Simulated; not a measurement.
**AgCl in the rock salt structure (space group Fm-3m, No. 225)**

AgCl has the cubic space group Fm-3m (No. 225), the rock salt structure, Pearson symbol cF8. Cell: a = b = c = 5.6129 Å, α = β = γ = 90.00°. Cl on 4a sees 6 Ag at 2.806 Å (octahedral). Ag on 4b has 6 Cl at 2.806 Å (octahedral). (Neighbours: up to the widest gap in distance over summed covalent radii, below 1.35, at either atom; cation-cation and far metal-metal contacts left out.)
(The calculation used a cell of 2 atoms; values per cell refer to that cell.)

The values are results of DFT with PBE, PAW potentials and a 420 eV plane-wave cutoff, no spin-orbit coupling, earlier PAW set, not measurements. k-mesh 10×10×10 (Γ-centred); smearing 0.05 eV (Fermi–Dirac).

```yaml
volume_per_atom: 22.10 Å³
density: 5.38 g/cm³
band_gap: 0.92 eV, indirect, L → Γ
electron_mass: 0.28 mₑ
Lowest conduction-band minima above the VBM: Γ 0.92 eV
total_energy: -4335.480 eV/atom (σ→0; compares only within this code and set-up)
```

Masses are band curvatures over ±0.01 Å⁻¹ around the edge. No phonon test of stability was made.
